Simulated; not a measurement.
# Effect of uniaxial strain ε_zz = +0.70 % on CdSe

Base system: CdSe in the zinc blende structure (space group F-43m, No. 216; a = 6.1964 Å). Axes: x, y, z lie along the cube axes.

Perturbation: uniaxial strain ε_zz = +0.70 %, all other strain components held at zero; the atoms relax in the strained cell.

Method: PBE/PAW, scalar-relativistic without spin-orbit coupling, earlier PAW set. k-mesh 9×9×9 (Γ-centred); smearing 0.05 eV (Fermi–Dirac).

- Volume per atom = 29.95 Å³ (base 29.74 Å³)
- Space group = I-4m2 (No. 119) (base F-43m (No. 216))
- Energy relative to the base (free energy F) = +0.3 meV/atom
- Pressure (mean of the normal stresses, compression positive) = -0.31 GPa (base -0.01 GPa)
- Band gap = 0.47 eV (base 0.49 eV)
- Gap character = direct at Γ (base direct at Γ)
- Electron mass = 0.051 mₑ (at Γ) (base 0.052 mₑ (at Γ))
- Valence-band top at Γ (three highest levels, from the VBM) = 0.00, 0.00, -0.02 eV (base 0.00, 0.00, 0.00 eV)
- Stress (xx, yy, zz, yz, xz, xy; compression positive) = (-0.27, -0.27, -0.40, 0.00, 0.00, 0.00) GPa

Final structure:

```xyz
2
Lattice="0.0000 3.0982 3.1199 3.0982 0.0000 3.1199 3.0982 3.0982 0.0000" Properties=species:S:1:pos:R:3 pbc="T T T"
Se     4.6473     4.6473     4.6799
Cd     0.0000     0.0000     0.0000
```

Effective masses come from finite differences of ±0.01 Å⁻¹. Stability against distortions was not tested. k-point labels follow each cell's own Brillouin zone.
